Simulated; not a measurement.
**Effect of Ta on a K site (antisite), symmetric start on KTaO3**

Consider a 10-atom supercell of KTaO₃ in the cubic perovskite structure (space group Pm-3m, No. 221; a = 3.984 Å) at its relaxed geometry.

It is then changed as follows: a neutral Ta on a K site (antisite), symmetric start, atoms relaxed at fixed cell.

All numbers come from PBEsol, without spin-orbit coupling, earlier PAW set. k-mesh 6×6×6 (Γ-centred); smearing 0.01 eV (Fermi–Dirac).

```json
[
 {"quantity": "pressure", "base": "0.0 GPa", "changed": "-2.4 GPa", "shift": "-2.4 GPa"},
 {"quantity": "energy gained by relaxation", "base": "–", "changed": "0.00 eV", "shift": "–"},
 {"quantity": "largest displacement of a host atom from its site in the perfect cell", "base": "–", "changed": "0.00 Å", "shift": "–"}
]
```

Final structure:

```yaml
crystal:
  lattice:
    - [3.98419, -3.98419, 0.00000]
    - [0.00000, 3.98419, -3.98419]
    - [0.00000, 3.98419, 3.98419]
  atoms:
    - { symbol: Ta, position: [0.00000, 0.00000, 0.00000] }
    - { symbol: K, position: [0.00000, 0.50000, 0.50000] }
    - { symbol: Ta, position: [0.50000, 0.25000, 0.75000] }
    - { symbol: Ta, position: [0.50000, 0.75000, 0.25000] }
    - { symbol: O, position: [0.00000, 0.00000, 0.50000] }
    - { symbol: O, position: [0.00000, 0.50000, 0.00000] }
    - { symbol: O, position: [0.50000, 0.50000, 0.50000] }
    - { symbol: O, position: [0.50000, 0.00000, 0.00000] }
    - { symbol: O, position: [0.50000, 0.00000, 0.50000] }
    - { symbol: O, position: [0.50000, 0.50000, 0.00000] }
```

Cost of the whole job for the changed cell (relaxation, final SCF and bands): around 30 core-seconds (rough).

Other magnetic orders, which the real material may have, were not ruled out. The cell is small, so the values are those of an ordered compound at a high defect concentration; dilute-limit values will differ. The mesh was chosen for an insulator and is coarse for the gapless case. The defect started on the symmetric site, and in this small cell (Fm-3m) symmetry fixes every atom in place. The zero relaxation energy and displacement follow from that alone and don't show that the site is stable: it may be a saddle. No Hubbard U is applied, and correlation can decide whether such a compound is a metal. The defect cell is spin-polarised and ends with 2.7 μB, a fractional moment that hangs on the mesh and smearing.
